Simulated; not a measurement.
A run: SiSe2 with a change (strain tensor (xx, yy, zz, yz, xz, xy) = (+1.70, +1.06, −1.00, −0.94, +0.22, +0.76) %); PBEsol, PAW, 420 eV (without spin-orbit coupling).

Input:

Input:
```yaml
crystal:
  lattice:
    - [-3.1624563468, 4.6487697682, 2.8480963627]
    - [3.1753386257, -4.7035194537, 2.9489291623]
    - [3.2331483761, 4.7514098188, -2.9350661619]
  atoms:
    - { symbol: Se, position: [0.8717060671, 0.794842943, 0.6665490101] }
    - { symbol: Se, position: [0.3717060671, 0.705157057, 0.0768631241] }
    - { symbol: Se, position: [0.6282939329, 0.294842943, 0.9231368759] }
    - { symbol: Se, position: [0.1282939329, 0.205157057, 0.3334509899] }
    - { symbol: Si, position: [0.75, 0.75, 0] }
    - { symbol: Si, position: [0.25, 0.25, 0] }
basis: { ecutwfc: 420, ecutrho_ratio: 4, xc_grid: 2, fft_grid_basis: typed }
kpoints: { mp_grid: { grid: [8, 8, 8] } }
hamiltonian:
  xc: pbesol
  dispersion: none
  pseudopotentials: { kind: paw }
scf: { occupations: { method: fermi_dirac, width: 0.05 }, convergence: { dr2_threshold: 0.0000000006 } }
relax: { f_tol: 0.005, max_steps: 50 }
output: { forces: true, stress: true }
checkpoint: { write: state.ck, write_every: 1000 }
```

Output (explanatory and most iteration lines left out):

```
Relaxation: its limit of steps is 50 (relax.max_steps)
Pseudopotential: Se, paw, valence charge 16
Pseudopotential: Si, paw, valence charge 4
Crystal: 6 atoms, lattice volume = 174.583 Å³
Basis set: ecut = 420 eV, 3435 PW (Γ), exchange–correlation on 90×90×90 points (8 copies of the dense FFT grid, shifted against one another)
Bands: 44, of which v1, the nominal top of the filled ones, is band 36 counted from 1 (35 counted from 0)
Symmetry: 2 space group operations
Space group: P-1 (ITA 2), of the structure as read, at distance tolerance 5.6e-5 Å
k-points: 260 of 512
Functional: x = pbesol(κ = 0.804, μ = 0.12345679012345678), c = pbesol(β = 0.046)
SCF iter   1: F=—  HF=-22942.219013 eV  |F-HF|=—  |Δ(HF+E_count)|=         —  Δρ=1.91e-3  dr2=6.84e-3  ethr=1.77e-3  ⟨swp⟩=7.1  Hψ=48341  notcnv=0  defer=29
SCF iter   2: F=—  HF=-22942.218869 eV  |F-HF|=—  |Δ(HF+E_count)|=   1.43e-4  Δρ=1.14e-3  dr2=2.18e-3  ethr=9.50e-6  ⟨swp⟩=2.7  Hψ=22573  notcnv=0  defer=179
SCF 1 converged in 9 iterations: F = -22942.219684 eV  dr2 = 9.68e-11
relax step   1: F+E_penalty+E_count = -22942.21968385 eV  Δ(F+E_penalty+E_count) = +0.000e0 eV  max|allowed force component| = 3.628e-1 eV/Å  Δτ_max = 0.0000 Å  (9 SCF iters, accepted)
Crystal: 6 atoms, lattice volume = 174.583 Å³
SCF iter   1: F=—  HF=-22942.244219 eV  |F-HF|=—  |Δ(HF+E_count)|=         —  Δρ=2.12e-3  dr2=7.35e-3  ethr=9.30e-6  ⟨swp⟩=2.0  Hψ=36018  notcnv=0  defer=763
SCF iter   2: F=—  HF=-22942.242547 eV  |F-HF|=—  |Δ(HF+E_count)|=   1.67e-3  Δρ=1.11e-3  dr2=1.80e-3  ethr=9.30e-6  ⟨swp⟩=2.0  Hψ=11911  notcnv=0  defer=763
SCF 2 converged in 8 iterations: F = -22942.242167 eV  dr2 = 5.18e-10
relax step   2: F+E_penalty+E_count = -22942.24216689 eV  Δ(F+E_penalty+E_count) = -2.248e-2 eV  max|allowed force component| = 1.380e-1 eV/Å  Δτ_max = 0.0403 Å  (8 SCF iters, accepted)
Crystal: 6 atoms, lattice volume = 174.583 Å³
SCF iter   1: F=—  HF=-22942.244840 eV  |F-HF|=—  |Δ(HF+E_count)|=         —  Δρ=6.89e-4  dr2=8.62e-4  ethr=1.05e-5  ⟨swp⟩=3.1  Hψ=22737  notcnv=0  defer=767
SCF iter   2: F=—  HF=-22942.244655 eV  |F-HF|=—  |Δ(HF+E_count)|=   1.85e-4  Δρ=3.87e-4  dr2=2.46e-4  ethr=1.20e-6  ⟨swp⟩=1.2  Hψ=13574  notcnv=0  defer=764
SCF 3 converged in 8 iterations: F = -22942.244625 eV  dr2 = 1.03e-10
relax step   3: F+E_penalty+E_count = -22942.24462550 eV  Δ(F+E_penalty+E_count) = -2.459e-3 eV  max|allowed force component| = 2.800e-2 eV/Å  Δτ_max = 0.0110 Å  (8 SCF iters, accepted)
Crystal: 6 atoms, lattice volume = 174.583 Å³
SCF iter   1: F=—  HF=-22942.245026 eV  |F-HF|=—  |Δ(HF+E_count)|=         —  Δρ=8.22e-4  dr2=7.23e-4  ethr=2.56e-5  ⟨swp⟩=3.1  Hψ=22444  notcnv=0  defer=776
SCF iter   2: F=—  HF=-22942.244929 eV  |F-HF|=—  |Δ(HF+E_count)|=   9.69e-5  Δρ=4.43e-4  dr2=2.19e-4  ethr=1.00e-6  ⟨swp⟩=1.4  Hψ=13626  notcnv=0  defer=776
SCF 4 converged in 8 iterations: F = -22942.244932 eV  dr2 = 9.64e-11
relax step   4: F+E_penalty+E_count = -22942.24493229 eV  Δ(F+E_penalty+E_count) = -3.068e-4 eV  max|allowed force component| = 1.137e-2 eV/Å  Δτ_max = 0.0211 Å  (8 SCF iters, accepted)
Crystal: 6 atoms, lattice volume = 174.583 Å³
SCF iter   1: F=—  HF=-22942.245022 eV  |F-HF|=—  |Δ(HF+E_count)|=         —  Δρ=2.60e-4  dr2=7.32e-5  ethr=9.93e-7  ⟨swp⟩=3.1  Hψ=22245  notcnv=0  defer=774
SCF iter   2: F=—  HF=-22942.245008 eV  |F-HF|=—  |Δ(HF+E_count)|=   1.43e-5  Δρ=1.41e-4  dr2=2.25e-5  ethr=1.02e-7  ⟨swp⟩=1.0  Hψ=13520  notcnv=0  defer=774
SCF 5 converged in 7 iterations: F = -22942.245042 eV  dr2 = 7.69e-11
relax step   5: F+E_penalty+E_count = -22942.24504164 eV  Δ(F+E_penalty+E_count) = -1.094e-4 eV  max|allowed force component| = 7.298e-4 eV/Å  Δτ_max = 0.0061 Å  (7 SCF iters, accepted)
SCF converged after 7 iterations
Free energy (F): -22942.245042 eV
Internal energy: -22942.245042 eV  (E = F + TS)
E sigma→0 (E₀):  -22942.245042 eV
Fermi energy:    5.120320 eV
--- Forces (eV/Å), atoms counted from 1 ---
  atom   1  Se    -0.00072980     0.00005474     0.00039560
  atom   2  Se    -0.00013719     0.00022379    -0.00046109
  atom   3  Se     0.00013719    -0.00022379     0.00046109
  atom   4  Se     0.00072980    -0.00005474    -0.00039560
  atom   5  Si     0.00035581    -0.00017648     0.00068641
  atom   6  Si    -0.00035581     0.00017648    -0.00068641
--- Stress (GPa, compression-positive) ---
       -0.148387      -0.060204      -0.010222
       -0.060204      -0.097051       0.058217
       -0.010222       0.058217       0.920641
  P = ⅓ Tr σ = 0.2251 GPa (2.251 kbar)
--- Relaxed structure (5 steps of the walk, 5 accepted, 0 SCFs on fresh bases) ---
  atoms:
    - { symbol: Se, position: [0.8712259097040485, 0.7953672658908314, 0.6720805456009079] }
    - { symbol: Se, position: [0.36477588028739205, 0.6964359145991104, 0.07026553144671857] }
    - { symbol: Se, position: [0.6352241197126078, 0.3035640854008896, 0.9297344685532815] }
    - { symbol: Se, position: [0.12877409029595138, 0.2046327341091684, 0.32791945439909215] }
    - { symbol: Si, position: [0.7502643770811891, 0.7499322187031715, -0.00013773611642361972] }
    - { symbol: Si, position: [0.24973562291881082, 0.25006778129682844, 0.00013773611642358308] }
```

No phonon test of stability was made. The cell was made from SiSe₂ (space group Ibam, No. 72; made of chains) by this change: strain tensor (xx, yy, zz, yz, xz, xy) = (+1.70, +1.06, −1.00, −0.94, +0.22, +0.76) %. No dispersion term is included in the PBEsol runs.
